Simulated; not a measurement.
H on the 1x1 (100) surface of rock-salt TiC (cut with top plane C + Ti), one in a 2x2 cell, started at the site 'top C'

Host crystal: rock-salt TiC, a metal or without a clear band gap (PBE).

Calculation: PBE (plane waves to 420 eV, PAW).

Model: 33-atom slab, 6.6 Å thick at the start under the adsorbate (thin: gaps and levels are the slab's own), 5x5x1 mesh, Fermi-Dirac 0.1 eV, dipole correction, 16 atoms held, the rest relaxed; start symmetry kept, larger cells not searched; no spin, no spin-orbit, no U, no dispersion correction. At the end it is bonded to C. In PBE it is, or lies within 0.03 eV of, the lowest of the starts that converged.

```yaml
adsorption energy against ½ H2(g): -0.47 eV
work_function_of_the_top_face: 3.76 eV
change_of_the_work_function: -0.69 eV
change_of_the_step_from_the_bottom_to_the_top_vacuum_level_against_the_clean_slab: -0.67 eV
energy_released_by_relaxation: 0.11 eV
height of the binding atom over the mean of the host atoms within 0.3 Å of the top one: 124.3 pm
nearest_host_atoms_of_the_binding_atom: C at 1.12 Å, Ti at 2.57 Å, Ti at 2.57 Å
largest_move_of_a_host_atom: 0.06 Å
cost: very roughly 3 core-minutes
```

A negative adsorption energy means that the adsorbate is more stable on the surface than in its reference.
